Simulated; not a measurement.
# Mg: response to strain

Base system: Mg in the hcp (Mg type) structure (space group P6_3/mmc, No. 194; relaxed with 0.1 eV smearing).

```
CELL_PARAMETERS angstrom
      3.19522     0.00000     0.00000
     -1.59761     2.76714     0.00000
      0.00000     0.00000     5.19658
ATOMIC_POSITIONS crystal
  Mg 0.66667 0.33333 0.75000
  Mg 0.33333 0.66667 0.25000
```

Cartesian axes are those of the cell as printed.

Strains are applied to the cell and any free atomic positions relax.

The values are results of PBE (PAW, without spin-orbit coupling), not measurements.

Notes on the quantities. energy relative to the base: free energy F.

```tsv
uniaxial strain ε_xx (%)	energy relative to the base (meV/atom)
0	0.0
0.5	0.1
1	0.5
1.5	1.0
2	1.7
2.5	?
3	3.8
```

Fit ΔE = Aε² + Bε³ (ε in %) to the rows shown and predict the withheld row.

Least squares on the printed values gives A = 0.458 and B = -0.012 meV/atom (largest residual 0.1 meV/atom); this predicts 2.7 meV/atom, and the run gives 2.7 meV/atom, in agreement.

No phonon test of stability was made.
